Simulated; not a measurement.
Start of a relaxation of (Pb,Zr)O2 alloy cell PbZr7O16 (rutile start), prepared with a machine-learned potential:

```
CELL_PARAMETERS angstrom
      4.94745     4.94745     0.00000
     -4.96473     4.96473     0.00000
      0.00000     0.00000     6.59429
ATOMIC_POSITIONS crystal
  Pb 0.00000 0.00000 0.00000
  Zr 0.00000 0.00000 0.50000
  Zr 0.50000 0.50000 0.00000
  Zr 0.50000 0.50000 0.50000
  Zr 0.50000 0.00000 0.25314
  Zr 0.50000 0.00000 0.74686
  Zr 0.00000 0.50000 0.24930
  Zr 0.00000 0.50000 0.75070
  O  0.31056 0.00000 0.00000
  O  0.30445 0.00000 0.50000
  O  0.80504 0.50000 0.00000
  O  0.80487 0.50000 0.50000
  O  0.50000 0.30471 0.25030
  O  0.50000 0.30471 0.74970
  O  0.00000 0.80165 0.25609
  O  0.00000 0.80165 0.74391
  O  0.50000 0.69529 0.25030
  O  0.50000 0.69529 0.74970
  O  0.00000 0.19835 0.25609
  O  0.00000 0.19835 0.74391
  O  0.68944 0.00000 0.00000
  O  0.69555 0.00000 0.50000
  O  0.19496 0.50000 0.00000
  O  0.19513 0.50000 0.50000
```

Computed with PBE (plane waves to 420 eV, PAW). Scalar-relativistic, without spin–orbit coupling. Its k-point mesh 4×4×4, Fermi–Dirac width 0.01 eV.

Held fixed: nothing of the cell; free forces relaxed under 0.03 eV/Å.

Q: What does it relax into, and how much energy is released?

A: The energy falls by 0.088 eV, and the end has space group Pmmm, which the start had and the run cannot lower.

```
CELL_PARAMETERS angstrom
      4.91547     4.91547     0.00000
     -4.93331     4.93331     0.00000
      0.00000     0.00000     6.56973
ATOMIC_POSITIONS crystal
  Pb 0.00000 0.00000 0.00000
  Zr 0.00000 0.00000 0.50000
  Zr 0.50000 0.50000 0.00000
  Zr 0.50000 0.50000 0.50000
  Zr 0.50000 0.00000 0.25294
  Zr 0.50000 0.00000 0.74706
  Zr 0.00000 0.50000 0.25009
  Zr 0.00000 0.50000 0.74991
  O  0.31224 0.00000 0.00000
  O  0.30641 0.00000 0.50000
  O  0.80656 0.50000 0.00000
  O  0.80560 0.50000 0.50000
  O  0.50000 0.30615 0.25009
  O  0.50000 0.30615 0.74991
  O  0.00000 0.80118 0.25905
  O  0.00000 0.80118 0.74095
  O  0.50000 0.69385 0.25009
  O  0.50000 0.69385 0.74991
  O  0.00000 0.19882 0.25905
  O  0.00000 0.19882 0.74095
  O  0.68776 0.00000 0.00000
  O  0.69359 0.00000 0.50000
  O  0.19344 0.50000 0.00000
  O  0.19440 0.50000 0.50000
```
